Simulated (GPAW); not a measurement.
# How far to go with the k-point mesh: Be (P-3m1, 2 atoms in the cell)

```
Be
1.0
    1.13928    -1.97328     0.00000
    1.13928     1.97328     0.00000
    0.00000     0.00000     3.56210
Be
2
Cartesian
  1.13928   0.65776   0.94053
  1.13928  -0.65776   2.67157
```

Method of the run: PBE, GPAW PAW datasets PBE (gpaw-data 1.0.1) (plane waves; GPAW 25.7.0).

Base settings: mode = pw; ecut = 850 eV; xc = PBE; kpts = 8 8 5; mesh shift (steps) = 0 0 0; occupations.name = fermi-dirac; occupations.width = 0.1 eV; nbands = -10; convergence.density = 1e-05 e/electron; convergence.energy = 1e-05 eV/electron.

The second cell is the first with its lattice scaled by 0.98.

Only quantities that move along the ladder and can be compared are tabulated.

The count of work is k-points × plane waves × bands × iterations; it is no time. 

The starting cell has typed, rounded lattice constants, without a prior relaxation at this level. Its lattice was rescaled by up to half a per cent. One atom was moved a little off its site on purpose. Without a gap this mesh is coarse (it stands for a supercell whose shortest vector is 18 Å).

```csv
kpts,free energy less the last step's (meV/atom),energy of the compressed cell less the first (meV/atom),pressure (GPa),largest difference of a force vector from the last step's (eV/Å),count of work / last
3 3 2,633.82,42.37,9.89,0.018,0.0035
4 4 2,227.29,19.39,2.65,0.004,0.0046
4 4 3,73.75,15.09,1.21,0.012,0.0053
5 5 3,14.06,12.94,0.40,0.015,0.0070
6 6 3,52.83,14.33,0.85,0.025,0.0099
6 6 4,28.27,13.94,0.72,0.009,0.014
7 7 4,51.37,15.06,1.09,0.009,0.016
8 8 5,6.33,12.78,0.35,0.008,0.024
9 9 5,-6.14,12.48,0.25,0.009,0.029
10 10 6,11.50,13.50,0.58,0.006,0.042
12 12 7,-4.47,12.52,0.27,0.003,0.065
13 13 7,1.15,12.96,0.41,0.002,0.073
14 14 8,4.20,12.82,0.37,0.000,0.099
16 16 9,-2.16,12.75,0.34,0.000,0.14
19 19 11,-1.65,12.67,0.32,0.000,0.23
24 24 13,0.41,12.82,0.37,0.000,0.42
29 29 16,-0.27,12.72,0.34,0.000,0.74
32 32 18,0.00,12.75,0.35,0.000,1.0
```

Coarsest kpts that holds the pressure within 0.2 GPa of the last step, with all finer ones: 12 12 7, at 0.065 of the last step's count of work; the step before is off by 0.24 GPa.

Coarsest kpts that holds the free energy within 5 meV/atom of the last step, with all finer ones: 12 12 7, at 0.065 of the last step's count of work; the step before is off by 12 meV/atom.

Coarsest kpts that holds the energy of the compressed cell less the first within 1 meV/atom of the last step, with all finer ones: 8 8 5, at 0.024 of the last step's count of work; the step before is off by 2.3 meV/atom.

The energy difference between the two cells stays within 1 meV/atom of the last step's from 8 8 5 on, the total only from 24 24 13 on: much of the error is common to both cells and cancels.
